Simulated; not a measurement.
Cost and result by functional for the surface energy of the (11-20) surface of wurtzite InN in its 1x1 cell (cut with top plane 2 In + 2 N, bottom plane 2 In + 2 N), outermost plane spacing 1.79 Å in the ideal cut, in the program (plane waves, PAW). Single points on the PBE structure, on one kind of machine; costs are rough ratios of the slab run's core time (references not counted) to the cheapest single point. r2SCAN's cost holds its higher cutoff (500 against 420 eV). Differences are taken against HSE06 for comparison alone: no measured value is at hand, so the table doesn't rank accuracy. HSE06 ran on a coarser k-mesh, which lowers its cost and carries part of its shift.

Set-up: 28 atoms, In14N14, 10.7 Å thick at the start; mesh 5x4x1; 0.025 eV smearing; dipole correction on; all atoms relaxed; start symmetry kept, larger cells not searched; no spin, no spin-orbit, no U. These notes are the PBE run's.

| functional | relative cost | surface energy (J/m²) | less HSE06 (J/m²) |
|---|---|---|---|
| LDA | 1 | 1.52 | 0.12 |
| PBEsol | 1 | 1.39 | -0.01 |
| RPBE | 1 | 1.10 | -0.30 |
| r2SCAN | 2 | 1.48 | 0.08 |
| HSE06 | 20 | 1.40 | 0.00 |
| PBE (the relaxed run's value) | – | 1.25 | -0.15 |

The values span 0.42 J/m², while the single points' costs differ by a factor of roughly 20. Differences are of unrounded values.

The program is an electronic-structure code.
